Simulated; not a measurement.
Structure of amorphous Si₃₀N₄₀ (periodic cell): The frame is taken from the quench, at a set temperature of 300 K (mean kinetic temperature of the stretch 337 K), run with the CHGNet potential and a short-range wall. N atoms were pushed apart under 1.9 Å during the dynamics, to hinder bonds among them. The volume is set by the preparation, not predicted. It is a model cell: composition and starting density were chosen by hand, and all elements were melted together. Levels lie close to the Fermi energy in this frame, and no moments were tried. The stretch lasted under a few ps.

```yaml
crystal:
  lattice:
    - [9.47676, 0.00000, 0.00000]
    - [0.00000, 9.47676, 0.00000]
    - [0.00000, 0.00000, 9.47676]
  atoms:
    - { symbol: Si, position: [0.40364, 0.98993, 0.77644] }
    - { symbol: Si, position: [0.97334, 0.80872, 0.09190] }
    - { symbol: Si, position: [0.88356, 0.57878, 0.22266] }
    - { symbol: Si, position: [0.37012, 0.31786, 0.72992] }
    - { symbol: Si, position: [0.77909, 0.25863, 0.16123] }
    - { symbol: Si, position: [0.15177, 0.84897, 0.84373] }
    - { symbol: Si, position: [0.17474, 0.77263, 0.25453] }
    - { symbol: Si, position: [0.99133, 0.18110, 0.40802] }
    - { symbol: Si, position: [0.21109, 0.53770, 0.74371] }
    - { symbol: Si, position: [0.22205, 0.66147, 0.52101] }
    - { symbol: Si, position: [0.65147, 0.09022, 0.31157] }
    - { symbol: Si, position: [0.45814, 0.00214, 0.06093] }
    - { symbol: Si, position: [0.94432, 0.08674, 0.96656] }
    - { symbol: Si, position: [0.66380, 0.42793, 0.69757] }
    - { symbol: Si, position: [0.12945, 0.97344, 0.53043] }
    - { symbol: Si, position: [0.65565, 0.18462, 0.88340] }
    - { symbol: Si, position: [0.01738, 0.33930, 0.00168] }
    - { symbol: Si, position: [0.46199, 0.20425, 0.52177] }
    - { symbol: Si, position: [0.95330, 0.47839, 0.53011] }
    - { symbol: Si, position: [0.32731, 0.71537, 0.99189] }
    - { symbol: Si, position: [0.50516, 0.69595, 0.72954] }
    - { symbol: Si, position: [0.66237, 0.80966, 0.27333] }
    - { symbol: Si, position: [0.17333, 0.08082, 0.20031] }
    - { symbol: Si, position: [0.42814, 0.27023, 0.21409] }
    - { symbol: Si, position: [0.46919, 0.46084, 0.95447] }
    - { symbol: Si, position: [0.70464, 0.65742, 0.48407] }
    - { symbol: Si, position: [0.23675, 0.39070, 0.45316] }
    - { symbol: Si, position: [0.88513, 0.19218, 0.69380] }
    - { symbol: Si, position: [0.41591, 0.58559, 0.26345] }
    - { symbol: Si, position: [0.65173, 0.96913, 0.59442] }
    - { symbol: N, position: [0.14739, 0.08999, 0.37620] }
    - { symbol: N, position: [0.17817, 0.67003, 0.89859] }
    - { symbol: N, position: [0.32025, 0.41364, 0.87158] }
    - { symbol: N, position: [0.32318, 0.90324, 0.94315] }
    - { symbol: N, position: [0.83775, 0.14927, 0.31282] }
    - { symbol: N, position: [0.52499, 0.87501, 0.69199] }
    - { symbol: N, position: [0.05690, 0.17438, 0.09029] }
    - { symbol: N, position: [0.59862, 0.95629, 0.18800] }
    - { symbol: N, position: [0.97919, 0.22028, 0.84444] }
    - { symbol: N, position: [0.97677, 0.10032, 0.56724] }
    - { symbol: N, position: [0.64697, 0.61183, 0.65368] }
    - { symbol: N, position: [0.80046, 0.74155, 0.15919] }
    - { symbol: N, position: [0.56559, 0.65727, 0.33467] }
    - { symbol: N, position: [0.83718, 0.56166, 0.40822] }
    - { symbol: N, position: [0.48210, 0.64404, 0.91666] }
    - { symbol: N, position: [0.72728, 0.10278, 0.73150] }
    - { symbol: N, position: [0.77496, 0.14015, 0.01874] }
    - { symbol: N, position: [0.61163, 0.37087, 0.88511] }
    - { symbol: N, position: [0.51825, 0.34471, 0.62140] }
    - { symbol: N, position: [0.60054, 0.24603, 0.22567] }
    - { symbol: N, position: [0.04345, 0.66417, 0.18229] }
    - { symbol: N, position: [0.33363, 0.71784, 0.17746] }
    - { symbol: N, position: [0.83039, 0.37381, 0.62374] }
    - { symbol: N, position: [0.04357, 0.35493, 0.42328] }
    - { symbol: N, position: [0.72349, 0.84531, 0.46052] }
    - { symbol: N, position: [0.07245, 0.59091, 0.62079] }
    - { symbol: N, position: [0.36585, 0.14221, 0.67040] }
    - { symbol: N, position: [0.98678, 0.90991, 0.92658] }
    - { symbol: N, position: [0.36659, 0.27790, 0.38872] }
    - { symbol: N, position: [0.11035, 0.91668, 0.17951] }
    - { symbol: N, position: [0.34571, 0.10979, 0.15449] }
    - { symbol: N, position: [0.88052, 0.41105, 0.12931] }
    - { symbol: N, position: [0.57250, 0.06984, 0.46946] }
    - { symbol: N, position: [0.20681, 0.93527, 0.69888] }
    - { symbol: N, position: [0.33851, 0.65299, 0.65923] }
    - { symbol: N, position: [0.27385, 0.55009, 0.37684] }
    - { symbol: N, position: [0.51568, 0.07910, 0.91161] }
    - { symbol: N, position: [0.16052, 0.81073, 0.43935] }
    - { symbol: N, position: [0.23232, 0.38690, 0.63584] }
    - { symbol: N, position: [0.43020, 0.44299, 0.13949] }
```

These are PBE, scalar-relativistic without spin-orbit coupling (plane waves to 420 eV, PAW) values and carry that method's errors. Sampling: the zone centre alone; Fermi-Dirac width 0.02 eV; no spin polarisation. One k-point is coarse where levels lie close to the Fermi energy, as here: forces can move by some tenths of an eV/Å on a denser mesh.

Task: What static pressure (without the ions' kinetic part) does the frame have on this sampling and cutoff?

Result: -3.74 GPa

Task: Give the DFT forces beside those of the CHGNet potential, and the mean absolute difference of the components.

Result: 
| atom | Fx | Fy | Fz | Fx CHGNet | Fy CHGNet | Fz CHGNet |
|---|---|---|---|---|---|---|
| Si1 | -1.19 | 0.39 | -0.08 | -1.04 | 0.56 | 0.02 |
| Si2 | -0.53 | 1.05 | 1.09 | -0.41 | 0.98 | 0.75 |
| Si3 | 0.62 | 0.84 | 0.39 | 0.35 | 0.70 | 0.33 |
| Si4 | -1.53 | -1.08 | -1.45 | -1.00 | -0.98 | -1.23 |
| Si5 | 0.08 | -0.99 | 1.59 | -0.16 | -0.86 | 1.29 |
| Si6 | -0.80 | 0.88 | 0.96 | -0.26 | 0.55 | 0.70 |
| Si7 | -0.40 | -1.48 | 1.69 | -0.22 | -0.88 | 1.11 |
| Si8 | -0.30 | 0.27 | -0.01 | -0.09 | 0.21 | 0.17 |
| Si9 | 0.63 | 0.50 | 1.13 | 0.39 | 0.41 | 1.43 |
| Si10 | -0.54 | 0.79 | 0.14 | -0.63 | 0.49 | 0.10 |
| Si11 | 1.79 | 0.46 | -1.08 | 1.44 | 0.71 | -1.27 |
| Si12 | -0.60 | -0.06 | 0.37 | -0.57 | -0.10 | 0.19 |
| Si13 | 0.66 | 0.03 | 0.09 | 0.68 | 0.57 | 0.35 |
| Si14 | 0.28 | -0.59 | -0.98 | 0.02 | -0.63 | -0.72 |
| Si15 | -0.35 | 1.19 | -0.24 | -0.09 | 0.64 | 0.08 |
| Si16 | 0.13 | -1.40 | 0.33 | -0.16 | -0.92 | 0.44 |
| Si17 | -0.29 | -1.58 | 0.47 | -0.09 | -1.09 | 0.12 |
| Si18 | 0.23 | -0.86 | 0.50 | -0.08 | -0.52 | 0.79 |
| Si19 | -0.11 | -0.85 | -0.55 | 0.05 | -0.75 | -0.37 |
| Si20 | 1.33 | 1.17 | 0.08 | 1.07 | 0.98 | -0.08 |
| Si21 | -2.02 | 0.59 | 0.14 | -1.53 | 0.43 | 0.48 |
| Si22 | 0.43 | -1.35 | -0.93 | 0.37 | -1.15 | -0.11 |
| Si23 | -0.48 | -0.22 | -0.66 | -0.36 | 0.19 | -0.75 |
| Si24 | -1.10 | 0.87 | 0.40 | -1.29 | 0.63 | 0.25 |
| Si25 | 0.44 | 1.50 | 2.31 | 0.02 | 1.01 | 1.66 |
| Si26 | -1.91 | 1.16 | -1.23 | -1.44 | 1.19 | -0.96 |
| Si27 | -2.27 | -1.62 | 0.13 | -1.59 | -1.51 | 0.03 |
| Si28 | -0.33 | 1.14 | -2.01 | -0.25 | 0.98 | -1.31 |
| Si29 | 0.29 | -1.14 | 0.10 | 0.14 | -0.81 | -0.15 |
| Si30 | 0.35 | -1.17 | 0.41 | 0.49 | -0.77 | 0.66 |
| N31 | -0.38 | 0.12 | 1.38 | -0.44 | 0.10 | 1.40 |
| N32 | -0.83 | 0.05 | -1.42 | -0.67 | 0.33 | -1.07 |
| N33 | -1.10 | -0.34 | -0.40 | -0.74 | -0.40 | -0.62 |
| N34 | 1.10 | -0.80 | -0.08 | 0.96 | -0.88 | -0.02 |
| N35 | -1.89 | 0.73 | -1.65 | -1.78 | 0.54 | -1.29 |
| N36 | 0.23 | 0.41 | 0.43 | 0.12 | 0.20 | 0.49 |
| N37 | 0.15 | 0.95 | 0.03 | 0.13 | 0.26 | -0.27 |
| N38 | -0.98 | -0.15 | 0.64 | -1.11 | -0.37 | 0.60 |
| N39 | 0.35 | 1.31 | 1.13 | 0.11 | 0.58 | 0.64 |
| N40 | 0.25 | -1.62 | 1.25 | 0.36 | -1.33 | 0.81 |
| N41 | 0.89 | -1.33 | 0.06 | 0.50 | -1.21 | -0.09 |
| N42 | -0.37 | 0.18 | 0.50 | 0.05 | 0.16 | 0.10 |
| N43 | 1.82 | 0.91 | 0.86 | 1.70 | 0.86 | 0.77 |
| N44 | 1.04 | -0.05 | -0.35 | 0.84 | 0.09 | -0.47 |
| N45 | 0.26 | -0.06 | -0.52 | 0.41 | 0.17 | -0.61 |
| N46 | 0.73 | 0.04 | -1.24 | 0.42 | -0.16 | -1.44 |
| N47 | 0.40 | 0.73 | 0.04 | 0.52 | 0.96 | -0.21 |
| N48 | 1.85 | -0.55 | -1.61 | 1.81 | -0.29 | -1.35 |
| N49 | 1.68 | 1.02 | 0.57 | 1.70 | 1.12 | 0.44 |
| N50 | 2.68 | -0.85 | -0.14 | 3.16 | -0.89 | 0.22 |
| N51 | 0.23 | -1.16 | -0.04 | 0.10 | -0.85 | -0.10 |
| N52 | -0.44 | 1.54 | -2.11 | -0.62 | 1.18 | -1.62 |
| N53 | -0.57 | -1.05 | 2.13 | -0.63 | -0.74 | 1.93 |
| N54 | 1.50 | 1.14 | 0.04 | 1.19 | 1.21 | 0.05 |
| N55 | -0.26 | -0.52 | 0.63 | -0.14 | -0.96 | 0.09 |
| N56 | -0.25 | 0.34 | -0.61 | -0.13 | 0.14 | -0.53 |
| N57 | 1.02 | -0.54 | 0.61 | 0.52 | -0.43 | 0.57 |
| N58 | 0.07 | -0.91 | 0.37 | 0.16 | -0.94 | 0.43 |
| N59 | -0.40 | 0.53 | -0.69 | -0.44 | 0.50 | -0.55 |
| N60 | -1.44 | -1.17 | -2.25 | -1.37 | -1.45 | -1.55 |
| N61 | 0.65 | 1.76 | 0.23 | 0.61 | 1.37 | 0.23 |
| N62 | 0.03 | 0.47 | -0.68 | -0.53 | 0.16 | -0.27 |
| N63 | -0.80 | 1.69 | 0.20 | -0.54 | 1.52 | 0.26 |
| N64 | -0.39 | -0.08 | -0.62 | -0.17 | -0.07 | -0.56 |
| N65 | 0.49 | -0.23 | 0.36 | 0.52 | -0.15 | -0.17 |
| N66 | 0.09 | 0.53 | 1.35 | 0.05 | 0.37 | 1.43 |
| N67 | -1.21 | -0.42 | -0.33 | -1.02 | -0.47 | -0.34 |
| N68 | 0.85 | -0.03 | -0.33 | 0.61 | -0.13 | -0.14 |
| N69 | 0.70 | -0.73 | -0.80 | 0.16 | -0.32 | -1.08 |
| N70 | -0.24 | -0.30 | -0.05 | -0.16 | -0.06 | -0.08 |
(forces in eV/Å)
Mean absolute difference 0.226 eV/Å against an r.m.s. DFT component of 0.94 eV/Å.
